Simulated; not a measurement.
The (211) surface of germanium in its 1x1 cell, relaxed from an ideal cut (the real face may reconstruct), outermost plane spacing 1.18 Å in the ideal cut, from a spin-polarised start (in the relaxation like top atoms buckled by 0.8 Å)

Computed with PBE (plane waves to 420 eV, PAW).

Set-up: 20 atoms, 10.6 Å thick at the start; mesh 6x3x1; 0.025 eV smearing; dipole correction on; all atoms relaxed; start symmetry kept, larger cells not searched; spin-polarised from one start with parallel moments (other orders not tried), no spin-orbit, no U. The slab shows no gap over 0.04 eV on its mesh. The starting moment vanished.

The surface energy (mean of both faces) is 1.04 J/m², the surface energy before relaxation comes out as 1.26 J/m² and the work function of the top face is 4.52 eV. The energy released by relaxation comes out as 1.12 eV and the cost is very roughly 50 core-minutes.
